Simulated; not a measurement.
Ni on the Si site in 4H silicon carbide: one set of geometries, relaxed with PBE, evaluated (PAW, plane waves to 420 eV, 500 eV under r2SCAN) with PBE, r2SCAN.

Set-up: 96-site cell; 2×2×2 shifted k-points; start: the Si(h) site; charged states image-corrected; no Hubbard U; not converged in cell size; flagged in the runs: a host whose relaxation on this sampling wasn't shown to rest; under r2SCAN also a doubtful potential alignment, and a level filled only in part in the neutral state, which leaves that state's values unsettled.

```
quantity                                                               PBE       r2SCAN
--------------------------------------------------------------------  ----  -----------
host gap (eV)                                                         2.23          ___
ε(+1/0) above the VBM (eV)                                            0.33  not settled
ε(0/−1) above the VBM (eV)                                            0.83  not settled
ε(−1/−2) above the VBM (eV)                                           1.98          ___
largest moment on one atom at charge +1 (μB)                          0.38          ___
neutral formation energy against fcc Ni, ferromagnetic, silicon (eV)  4.31  not settled
largest moment on one atom at charge 0 (μB)                           0.81  not settled
largest moment on one atom at charge −1 (μB)                          1.22          ___
largest moment on one atom at charge −2 (μB)                          1.00          ___
```

Q: Given the lower rungs, what does r2SCAN give?

A: 
- host gap (eV), r2SCAN: 2.59
- ε(−1/−2) above the VBM (eV), r2SCAN: 2.13
- largest moment on one atom at charge +1 (μB), r2SCAN: 0.48
- largest moment on one atom at charge −1 (μB), r2SCAN: 1.39
- largest moment on one atom at charge −2 (μB), r2SCAN: 1.22

The program is a code for electronic structure.
